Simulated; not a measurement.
## CaMn₂P₂ (space group P-3m1, No. 164; ferromagnetic; a cell from a computed database, its experimental status unchecked)

```cif
data_CaMn2P2
_chemical_formula_sum 'Ca1 Mn2 P2'
_space_group_name_H-M_alt 'P-3m1'
_space_group_IT_number 164
_space_group_name_Hall '-P 3 2"'
_cell_length_a 3.72699
_cell_length_b 3.72699
_cell_length_c 6.68546
_cell_angle_alpha 90.000
_cell_angle_beta 90.000
_cell_angle_gamma 120.000
loop_
_atom_site_label
_atom_site_type_symbol
_atom_site_symmetry_multiplicity
_atom_site_Wyckoff_symbol
_atom_site_fract_x
_atom_site_fract_y
_atom_site_fract_z
_atom_site_occupancy
Ca1 Ca 1 a 0.00000 0.00000 0.00000 1
Mn1 Mn 2 d 0.66667 0.33333 0.38358 1
P1 P 2 d 0.33333 0.66667 0.28324 1
```

Calculations: PBEsol (PAW; 420 eV plane waves; no SOC). Settings: 14×14×7 k-points, 0.05 eV Fermi–Dirac smearing.

| Item | Result |
|---|---|
| Volume per atom | 16.08 Å³ |
| Density | 4.38 g/cm³ |
| Band gap | zero |
| Magnetic state | ferromagnetic |
| Total energy | -2202.982 eV/atom (σ→0; compares only within this code and set-up) |

The magnetic state is the one reached from the starting moments; the real material's order can differ, and small cells can't hold many antiferromagnetic ones. No phonon test of stability was made.
